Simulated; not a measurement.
Start from KNbO3 (space group P4mm, No. 99; a = 3.969 Å, c = 4.067 Å).

Levels (PAW): PBEsol (420 eV, without spin-orbit coupling); r2SCAN (500 eV, no spin-orbit coupling); HSE06 (420 eV, no spin-orbit coupling).

One geometry, relaxed with PBEsol, under each level:

```json
[
 {"level": "PBEsol", "band gap": "1.57 eV", "lowest conduction level above the VBM at special points": "Γ 1.57 eV; Z 1.67 eV; X 2.32 eV; R 4.27 eV", "pressure": "0.00 GPa"},
 {"level": "r2SCAN", "band gap": "2.01 eV", "lowest conduction level above the VBM at special points": "Γ 2.01 eV; Z 2.11 eV; X 2.73 eV; R 4.66 eV", "pressure": "1.43 GPa"},
 {"level": "HSE06", "band gap": "2.91 eV", "lowest conduction level above the VBM at special points": "Γ 2.91 eV; Z 3.02 eV; X 3.66 eV", "pressure": "–"}
]
```

Single points use the geometry relaxed with PBEsol. Their cutoffs differ, which shifts pressures a little. HSE06 was sampled on its mesh, a few special points and the semilocal edge points, so its gap is an upper bound. No phonon test of stability was made. This is not the structure that KNbO3 has at room temperature and ambient pressure.
